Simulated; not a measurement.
# Fault energy along a straight shift: fcc Al, (110) plane

A periodic column of 9 atoms of fcc Al, 12.9 Å high, is shifted on one (110) plane along ½⟨110⟩ by a part s of the full lattice translation (2.86 Å), which needn't be a system on which this crystal slips. Atoms relax along the normal alone. The height of the cell is held, which stores elastic energy in the column and can raise γ by a tenth or more near the midpoint. γ counts from the perfect crystal, is rounded to 10 mJ/m² and is symmetric about s = 0.5. Two Fourier terms, γ = A·sin²(πs) + B·sin²(2πs), make γ/x = (A + 4B) - 4B·x a line in x = sin²(πs), since sin²(2πs) = 4x(1 - x). Method: PBE (plane waves to 420 eV, PAW). All rows share a 14×10×4 k mesh and Fermi-Dirac smearing of 0.1 eV (energies taken to zero smearing), without spin polarisation or spin-orbit coupling. Tilting the cell moves the k points along the normal.

| s | x | γ/x (J/m²) | γ (mJ/m²) |
|---|---|---|---|
| 0.10 | 0.095 | 0.63 | 60 |
| 0.16 | 0.232 | 0.60 | 140 |
| 0.22 | 0.406 | 0.54 | 220 |
| 0.28 | 0.594 | 0.52 | 310 |
| 0.34 | 0.768 | 0.49 | 380 |
| 0.50 | 1.000 | ? | ? |

Fit γ/x of the 5 rows that show it with a straight line. With u = x - 0.42, the rows have u = -0.32500, -0.18800, -0.01400, 0.17400, 0.34800. Means: u -0.0010000, γ/x 0.556. About the means, the sum of products is -0.061330 and the sum of squares of u is 0.29254; the slope is their ratio. Least squares gives γ/x = 0.556 - 0.210·u. Residuals (row less fit): 0.006, 0.005, -0.019, 0.001, 0.007; standard error 0.012 (degrees of freedom: 3). The slope is -4B, so B = 0.05 J/m².

### Question
Estimate the missing γ/x (x = 1.000); what did the run itself give?

### Answer
u = 0.58000, so γ/x = 0.556 - 0.210 × 0.58000 = 0.434 J/m². The calculation gives 0.47 J/m², 0.036 J/m² above the prediction (22.5 % of the range of γ/x in the table). The row lies outside the fitted rows, so this is an extrapolation.

A run at s = 0.41 isn't shown. The withheld row is the midpoint of the path, where γ/x = γ = A; a path off this straight line can cost less. Only series are tabulated that rise all the way to the midpoint and whose fitted rows scatter about the line by under 15 % of the table's range (standard error). Where residuals curve, a third Fourier term may be missing.

Each row is one calculation, so residuals can be the form's limits or numerical noise.
